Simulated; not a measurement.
Step 3 of the relaxation of Mg on the B site in MgB2 (P6/mmm), charge 0: positions (Å) and forces (eV/Å). These are PBE, PAW (plane waves to 420 eV) values and carry that method's errors. 4×4×4 shifted k-points, no spin polarisation. The relaxation began from host sites. No random moves were made, so the site's symmetry is held.

```
108
Lattice="9.2264 0.0000 0.0000 0.0000 10.6538 0.0000 0.0000 0.0000 10.5707" Properties=species:S:1:pos:R:3:forces:R:3 pbc="T T T"
Mg     0.0000    -0.0763    -0.1790    0.0000   -0.1558    0.1767
Mg     1.6127     2.6968    -0.1682    0.1358    0.1015    0.1562
Mg     0.0000     1.7621     1.7618    0.0000   -0.0214    0.0000
B      0.0000     3.8670     1.7618    0.0000    0.3629    0.0000
B      1.8398     0.7342     1.7618    0.1666   -0.2250    0.0000
B      1.5278     4.3220     1.7618    0.7790    0.8906    0.0000
Mg     0.0000    -0.0763     3.7026    0.0000   -0.1558   -0.1767
Mg     1.6127     2.6968     3.6918    0.1358    0.1015   -0.1562
B      0.0000     1.7831     5.2763    0.0000   -0.0759   -0.0085
B      0.0000     3.5554     5.2989    0.0000    0.1592    0.0938
B      1.5454     0.8768     5.3097    0.0753    0.0498    0.0654
B      1.5321     4.4601     5.3029    0.1141   -0.1375    0.0132
Mg     0.0000    -0.0034     7.0472    0.0000   -0.0058    0.0000
Mg     1.5422     2.6682     7.0472    0.0085    0.0190    0.0000
B      0.0000     1.7831     8.8180    0.0000   -0.0759    0.0085
B      0.0000     3.5554     8.7954    0.0000    0.1592   -0.0938
B      1.5454     0.8768     8.7846    0.0753    0.0498   -0.0654
B      1.5321     4.4601     8.7914    0.1141   -0.1375   -0.0132
Mg     0.0000     5.3788    -0.0508    0.0000    0.0260    0.1503
Mg     1.5505     8.0061    -0.0356    0.0041    0.0512    0.0765
B      0.0000     7.1607     1.7618    0.0000    0.0009    0.0000
B      0.0000     8.9438     1.7618    0.0000   -0.3522    0.0000
B      1.5319     6.3893     1.7618   -0.2622   -1.2905    0.0000
B      1.4903     9.8303     1.7618    0.3490   -1.1276    0.0000
Mg     0.0000     5.3788     3.5743    0.0000    0.0260   -0.1503
Mg     1.5505     8.0061     3.5592    0.0041    0.0512   -0.0765
B      0.0000     7.1149     5.3028    0.0000   -0.1097    0.0337
B      0.0000     8.8555     5.3150    0.0000    0.1743    0.0270
B      1.5381     6.2121     5.3006    0.0319    0.1153   -0.0365
B      1.5524     9.7707     5.3149   -0.1295   -0.1461    0.0409
Mg     0.0000     5.3343     7.0472    0.0000   -0.0333    0.0000
Mg     1.5416     7.9895     7.0472    0.0126   -0.0266    0.0000
B      0.0000     7.1149     8.7915    0.0000   -0.1097   -0.0337
B      0.0000     8.8555     8.7793    0.0000    0.1743   -0.0270
B      1.5381     6.2121     8.7937    0.0319    0.1153    0.0365
B      1.5524     9.7707     8.7794   -0.1295   -0.1461   -0.0409
Mg     3.1013    -0.0321    -0.0833    0.0286    0.0045    0.1159
Mg     4.6132     2.6494    -0.0446    0.0000   -0.0081    0.1930
B      3.0479     1.7791     1.7618    0.9518    0.3772    0.0000
B      3.0862     3.5394     1.7618   -0.0046   -0.0351    0.0000
B      4.6132     0.7523     1.7618    0.0000    1.3933    0.0000
B      4.6132     4.3740     1.7618    0.0000    0.8637    0.0000
Mg     3.1013    -0.0321     3.6068    0.0286    0.0045   -0.1159
Mg     4.6132     2.6494     3.5682    0.0000   -0.0081   -0.1930
B      3.0842     1.7674     5.3144   -0.0048    0.1222    0.0132
B      3.0912     3.5559     5.3093   -0.0894   -0.0153    0.0737
B      4.6132     0.8769     5.3147    0.0000   -0.0129   -0.0336
B      4.6132     4.4484     5.3002    0.0000   -0.0309   -0.0147
Mg     3.0794    -0.0075     7.0472    0.0013    0.0045    0.0000
Mg     4.6132     2.6613     7.0472    0.0000    0.0259    0.0000
B      3.0842     1.7674     8.7799   -0.0048    0.1222   -0.0132
B      3.0912     3.5559     8.7850   -0.0894   -0.0153   -0.0737
B      4.6132     0.8769     8.7796    0.0000   -0.0129    0.0336
B      4.6132     4.4484     8.7941    0.0000   -0.0309    0.0147
Mg     3.0805     5.3388    -0.0152   -0.0049   -0.0568    0.1347
Mg     4.6132     7.9731    -0.0348    0.0000   -0.0348   -0.0326
B      3.0638     7.0819     1.7618    0.4181    0.3419    0.0000
B      3.1715     8.8453     1.7618   -1.2704    0.0650    0.0000
B      4.6132     6.2278     1.7618    0.0000   -0.5355    0.0000
B      4.6132     9.7180     1.7618    0.0000    0.2645    0.0000
Mg     3.0805     5.3388     3.5388   -0.0049   -0.0568   -0.1347
Mg     4.6132     7.9731     3.5583    0.0000   -0.0348    0.0326
B      3.0758     7.1116     5.2988    0.0031   -0.1278    0.0193
B      3.0784     8.8655     5.3076    0.0539    0.0448   -0.0490
B      4.6132     6.2050     5.2960    0.0000    0.1309   -0.0251
B      4.6132     9.7629     5.3126    0.0000   -0.0563    0.0430
Mg     3.0745     5.3318     7.0472    0.0112    0.0146    0.0000
Mg     4.6132     7.9833     7.0472    0.0000   -0.0131    0.0000
B      3.0758     7.1116     8.7955    0.0031   -0.1278   -0.0193
B      3.0784     8.8655     8.7867    0.0539    0.0448    0.0490
B      4.6132     6.2050     8.7983    0.0000    0.1309    0.0251
B      4.6132     9.7629     8.7817    0.0000   -0.0563   -0.0430
Mg     6.1251    -0.0321    -0.0833   -0.0286    0.0045    0.1159
Mg     7.6137     2.6968    -0.1682   -0.1358    0.1015    0.1562
B      6.1785     1.7791     1.7618   -0.9518    0.3772    0.0000
B      6.1403     3.5394     1.7618    0.0046   -0.0351    0.0000
B      7.3866     0.7342     1.7618   -0.1666   -0.2250    0.0000
B      7.6987     4.3220     1.7618   -0.7790    0.8906    0.0000
Mg     6.1251    -0.0321     3.6068   -0.0286    0.0045   -0.1159
Mg     7.6137     2.6968     3.6918   -0.1358    0.1015   -0.1562
B      6.1422     1.7674     5.3144    0.0048    0.1222    0.0132
B      6.1352     3.5559     5.3093    0.0894   -0.0153    0.0737
B      7.6810     0.8768     5.3097   -0.0753    0.0498    0.0654
B      7.6943     4.4601     5.3029   -0.1141   -0.1375    0.0132
Mg     6.1470    -0.0075     7.0472   -0.0013    0.0045    0.0000
Mg     7.6843     2.6682     7.0472   -0.0085    0.0190    0.0000
B      6.1422     1.7674     8.7799    0.0048    0.1222   -0.0132
B      6.1352     3.5559     8.7850    0.0894   -0.0153   -0.0737
B      7.6810     0.8768     8.7846   -0.0753    0.0498   -0.0654
B      7.6943     4.4601     8.7914   -0.1141   -0.1375   -0.0132
Mg     6.1459     5.3388    -0.0152    0.0049   -0.0568    0.1347
Mg     7.6759     8.0061    -0.0356   -0.0041    0.0512    0.0765
B      6.1626     7.0819     1.7618   -0.4181    0.3419    0.0000
B      6.0549     8.8453     1.7618    1.2704    0.0650    0.0000
B      7.6945     6.3893     1.7618    0.2622   -1.2905    0.0000
B      7.7361     9.8303     1.7618   -0.3490   -1.1276    0.0000
Mg     6.1459     5.3388     3.5388    0.0049   -0.0568   -0.1347
Mg     7.6759     8.0061     3.5592   -0.0041    0.0512   -0.0765
B      6.1507     7.1116     5.2988   -0.0031   -0.1278    0.0193
B      6.1480     8.8655     5.3076   -0.0539    0.0448   -0.0490
B      7.6884     6.2121     5.3006   -0.0319    0.1153   -0.0365
B      7.6740     9.7707     5.3149    0.1295   -0.1461    0.0409
Mg     6.1519     5.3318     7.0472   -0.0112    0.0146    0.0000
Mg     7.6848     7.9895     7.0472   -0.0126   -0.0266    0.0000
B      6.1507     7.1116     8.7955   -0.0031   -0.1278   -0.0193
B      6.1480     8.8655     8.7867   -0.0539    0.0448    0.0490
B      7.6884     6.2121     8.7937   -0.0319    0.1153    0.0365
B      7.6740     9.7707     8.7794    0.1295   -0.1461   -0.0409
```

The cell's energy here lies 0.75 eV above the relaxed end, reached after 9 steps.
